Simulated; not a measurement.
# MoN: response to strain

The parent structure is MoN in the rock salt structure (space group Fm-3m, No. 225; a = 4.3370 Å; a model cell, its experimental status unchecked; relaxed with 0.1 eV smearing). Axes: x, y, z lie along the cube axes.

Strains are applied to the cell and any free atomic positions relax; under biaxial strain the out-of-plane vector relaxes too.

Level of theory: PBE (PAW, no SOC).

Notes on the quantities. energy relative to the base: free energy F.

```csv
variant,out-of-plane strain,energy relative to the base,shortest interatomic distance
base,–,0 meV/atom,2.169 Å
"biaxial strain −3.13 %, plane normal [001], relaxed out of plane",+2.83 %,+43 meV/atom,2.101 Å
"biaxial strain −1.23 %, plane normal [001], relaxed out of plane",+0.96 %,+6.3 meV/atom,2.142 Å
"biaxial strain +1.24 %, plane normal [001], relaxed out of plane",-0.84 %,+5.8 meV/atom,2.150 Å
"biaxial strain +1.28 %, plane normal [001], relaxed out of plane",-0.87 %,+6.2 meV/atom,2.150 Å
"biaxial strain +1.29 %, plane normal [001], relaxed out of plane",-0.87 %,+6.3 meV/atom,2.150 Å
"biaxial strain +1.24 %, plane normal [110], relaxed out of plane",-2.11 %,+1.0 meV/atom,2.159 Å
"biaxial strain +3.75 %, plane normal [110], relaxed out of plane",-5.87 %,+9.1 meV/atom,2.148 Å
"biaxial strain −1.74 %, plane normal [111], relaxed out of plane",+5.99 %,-11 meV/atom,2.188 Å
tensor shear ε_yz = −1.43 %,–,-1.2 meV/atom,2.169 Å
```

A biaxial case was relaxed in a doubled cell and then solved in the primitive one. Stability against distortions was not tested. The final runs are not spin-polarised. An odd electron count without spin: MoN. Under biaxial strain −1.74 %, plane normal [111], relaxed out of plane and tensor shear ε_yz = −1.43 % the cell ends below the base's energy or with stress of the wrong sign: the atoms slid into a distortion or the cell is elastically unstable, so the base is not a stable minimum at this level.
